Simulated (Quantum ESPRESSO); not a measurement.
Convergence test for Hf₂CuSb₃ (P-4m2, 6 atoms in the cell)

Hf₂CuSb₃ is taken in the tetragonal space group P-4m2 (No. 115), Pearson symbol tP6. Conventional cell: a = 3.914 Å, b = 3.914 Å, c = 8.585 Å, α = 90.00°, β = 90.00°, γ = 90.00°. Hf on 2g is surrounded by 7 Sb at 2.937–3.089 Å and 2 Cu at 2.986 Å. Cu on 1a sees 4 Sb at 2.767 Å and 4 Hf at 2.986 Å. Sb1 on 1b sees 4 Cu at 2.767 Å and 4 Hf at 2.986 Å. Sb2 on 2g is coordinated by 4 Hf at 2.937 Å and 1 Hf at 3.089 Å. (Neighbours: up to the widest gap in distance over summed covalent radii, below 1.35, at either atom; cation-cation and far metal-metal contacts left out.)

Computed with LDA (PZ), PSlibrary PAW (LDA) pseudopotentials (plane waves; Quantum ESPRESSO 7.5).

The starting cell comes from a database of computed structures (which also holds hypothetical and non-ambient phases and stackings), without a prior relaxation at this level. Spin polarisation is off. In the base run, with a pressure of about -7 GPa the cell is away from its equilibrium volume at this level. Without a gap this mesh is coarse (it stands for a supercell whose shortest vector is 17 Å).

Held fixed: occupations = smearing; smearing = marzari-vanderbilt; degauss = 0.0073499 Ry; K_POINTS = automatic 6 6 2 1 1 1; conv_thr = 1e-11 Ry; mixing_beta = 0.7. Moved along with it: ecutrho.

ΔF is the free energy per atom less that of the last row (110 Ry).

The series runs over ecutwfc = 22 Ry; 28 Ry; 33 Ry; 38 Ry; 44 Ry; 50 Ry; 55 Ry; 63 Ry; 72 Ry; 82 Ry; 96 Ry; 110 Ry.

Question: From which setting on does the energy stay within 1 meV/atom of the last one?

Answer: From ecutwfc = 96 Ry on; the one before it is off by 2.8 meV/atom. Only the last setting checks this, so the series should go further.

```
ecutwfc  ΔF (meV/atom)  pressure (GPa)  largest force (eV/Å)  plane waves  iterations
-------  -------------  --------------  --------------------  -----------  ----------
22 Ry           1402.6          -49.44                 0.047         1551          16
28 Ry            277.0          -16.23                 0.049         2222          14
33 Ry            101.6           -9.63                 0.053         2856          14
38 Ry             54.5           -8.20                 0.054         3519          15
44 Ry             28.4           -7.83                 0.054         4380          15
50 Ry             13.9           -7.51                 0.054         5308          16
55 Ry              8.6           -7.29                 0.054         6130          15
63 Ry              6.2           -7.16                 0.054         7505          14
72 Ry              5.0           -7.19                 0.054         9171          15
82 Ry              2.8           -7.21                 0.054        11141          15
96 Ry             0.72           -7.17                 0.054        14131          15
110 Ry            0.00           -7.14                 0.054        17324          15
```
